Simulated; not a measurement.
Start from GaSe in the beta-GaS type structure (space group P6_3/mmc, No. 194; a = 3.7690 Å, c = 15.9597 Å; layered, stacked along the Cartesian z axis). Axes: x lies along a and z along c of the hexagonal cell.

(Cell as relaxed with PBE-D3(BJ).)

Levels (PAW): PBE-D3(BJ) (420 eV, without spin-orbit coupling); r2SCAN+rVV10 (500 eV, without spin-orbit coupling).

Each level relaxes its own structure.

```tsv
base	PBE-D3(BJ)	r2SCAN+rVV10
volume per atom	24.54 Å³	24.58 Å³
lattice parameter a	3.769 Å	3.754 Å
band gap	0.87 eV	1.47 eV
```

It is then changed as follows: the cell is compressed by 5.60 % along x with no lateral relaxation, atoms relaxed at fixed cell.

| quantity | PBE-D3(BJ) | r2SCAN+rVV10 |
|---|---|---|
| energy relative to the base (free energy F) | +25 meV/atom | +28 meV/atom |
| pressure (mean of the normal stresses, compression positive) | 2.77 GPa | 3.10 GPa |

PBE-D3(BJ)'s energy relative to the base lies 3.2 meV/atom below r2SCAN+rVV10's; PBE-D3(BJ)'s pressure lies 0.33 GPa below r2SCAN+rVV10's. Neither level is exact; r2SCAN+rVV10 is the comparison here, not a measurement.

The cells carry an imposed strain or load. Stability against distortions was not tested.
